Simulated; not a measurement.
KI, response to strain

The parent structure is KI in the rock salt structure (space group Fm-3m, No. 225; a = 7.0056 Å). Axes: x, y, z lie along the cube axes.

Strains are applied to the cell and any free atomic positions relax; under biaxial strain the out-of-plane vector relaxes too.

Calculations: PBEsol, no spin-orbit coupling.

| biaxial strain, plane normal [001], relaxed out of plane (%) | out-of-plane strain (%) |
|---|---|
| 0 | 0.00 |
| 0.5 | -0.09 |
| 1 | -0.21 |
| 1.5 | -0.33 |
| 2 | -0.45 |
| 2.5 | ? |
| 3 | -0.69 |

Problem. Fit ε⊥ = −νε + γε² (strains in %) to the rows shown and predict the withheld row.

Solution. Least squares on the printed values gives ν = 0.20 (the biaxial Poisson response) and γ = -0.009 (largest residual 0.01 %); this predicts -0.57 %, and the run gives -0.57 %, in agreement.

No phonon test of stability was made.
